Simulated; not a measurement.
The reference is K in the bcc (W type) structure (space group Im-3m, No. 229; a = 5.2881 Å; relaxed with 0.1 eV smearing). Axes: x, y, z lie along the cube axes.

The values are results of PBE, no spin-orbit coupling, earlier PAW set, not measurements.

Before the change:

| Property | Value |
|---|---|
| Volume per atom | 73.94 Å³ |

Modification: compressive biaxial strain of 0.76 % in the plane normal to [001], as in epitaxy on a mismatched substrate; the out-of-plane cell vector and the atoms relax.

**Question.** How does this affect the volume per atom?

**Answer.** The volume per atom falls by 0.16 Å³, from 73.94 Å³ to 73.78 Å³.

**Question.** Estimate the effect on the energy relative to the base.

**Answer.** The energy hardly moves.

**Question.** What happens to the in-plane stress?

**Answer.** The mean in-plane stress (compression positive) amounts to 0.0 GPa.

Stability against distortions was not tested.
